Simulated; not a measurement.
## GaAsO4 (P3₁21, No. 152): band gap by level of theory

No measured value is used here.

```csv
level (code),value (eV),cell (Å³/atom)
LDA,3.42 (indirect),13.03
PBEsol,3.49 (indirect),13.66
r²SCAN,4.19 (indirect),13.66
HSE06,5.44 (indirect),14.31
```

Computed values are for a static lattice. Levels without +SOC have no spin–orbit coupling; where heavier elements are present it shifts gaps, mostly down, and can invert bands.  LDA, HSE06: the relaxation could not lower the start's symmetry, so the cell can be a saddle point above a distorted one. Values are at the level's own equilibrium cell; PBEsol at a fixed cell, not relaxed at this level and not confirmed as the measured one; r²SCAN at a fixed cell, not relaxed at this level and not confirmed as the measured one. Cutoffs and k meshes differ between the levels. The program's density-functional and Hartree–Fock values are scalar-relativistic unless marked +SOC, with PAW data made under PBE.

The program is a code for electronic structure.
